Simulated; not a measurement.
The parent structure is PbTiO3 in the cubic perovskite structure (space group Pm-3m, No. 221).

```
CELL_PARAMETERS angstrom
      3.91951     0.00000     0.00000
      0.00000     3.91951     0.00000
      0.00000     0.00000     3.91951
ATOMIC_POSITIONS crystal
  Pb 0.00000 0.00000 0.00000
  Ti 0.50000 0.50000 0.50000
  O  0.00000 0.50000 0.50000
  O  0.50000 0.50000 0.00000
  O  0.50000 0.00000 0.50000
```

Cartesian axes are those of the cell as printed.

Level of theory: PBEsol, PAW, cutoff 420 eV, no spin-orbit coupling, earlier PAW set.

Before the change:

Pressure: 0.0 kbar
Valley order: Γ 1.58 eV; a point along ⟨100⟩, about 0.1 Å⁻¹ from Γ 1.58 eV; X along ⟨100⟩ 1.58 eV; a point along ⟨111⟩, about 0.7 Å⁻¹ from Γ 2.61 eV

One thing is altered: uniaxial strain ε_zz = −0.68 %, all other strain components held at zero; the atoms relax in the strained cell.

Q: Estimate the effect on the pressure, energy relative to the base and valley order.

A: The pressure (mean of the normal stresses, compression positive) goes from zero to 13.4 kbar; the energy goes up by 0.6 meV/atom; the valley order (the lowest conduction-band minima on the path, energy above the VBM, named in the base's zone) changes from Γ 1.58 eV; a point along ⟨100⟩, about 0.1 Å⁻¹ from Γ 1.58 eV; X along ⟨100⟩ 1.58 eV; a point along ⟨111⟩, about 0.7 Å⁻¹ from Γ 2.61 eV to Γ 1.54 eV; X along [010] 1.55 eV.

Spin-orbit coupling, missing from the scalar runs, can matter with Pb. The levels and masses belong to the bands next to the band gap. No phonon test of stability was made. All final runs are without spin polarisation. Many cubic perovskites are stable only at high temperature; tilts and polar distortions were not tested. This is not the structure that PbTiO3 has at room temperature and ambient pressure.
